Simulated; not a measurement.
# Point defect V_S+V_S in monolayer 1H MoS2

Level of theory: PBE, PAW (plane waves to 420 eV). Details: 48-site cell; 3×3×1 Γ-centred k-points; start: the S site; S 3.13 Å away, along c; energies good to tenths of an eV; relaxed from one start, so a lower configuration may exist.

Neighbours after relaxation, in Å: of the emptied site: Mo 2.29, Mo 2.29, Mo 2.29; of the emptied site: Mo 2.29, Mo 2.29, Mo 2.29.

Formation energies E_f are those of the neutral cell. Chemical conditions: Mo-rich (Δμ(S) = -1.35 eV; only phases computed here count, gases as isolated molecules at 0 K); S-rich (Δμ(S) = 0.00 eV; only phases computed here count, gases as isolated molecules at 0 K). Reference phases: S: S8 molecule in a box.

The name describes the start; the neighbours show where the atoms ended.

```tsv
charge	moment (μB)	point group	largest move off a lattice site (Å)	E_f, Mo-rich (eV)	E_f, S-rich (eV)
0	not spin-polarised	D3h	0.17	2.69	5.39
```

Point groups are those of the whole cell at tolerances of 0.03 and 0.1 Å ("near" where only the looser one holds); none is given for unsettled states.

All states together cost around 50 core-minutes (rough).
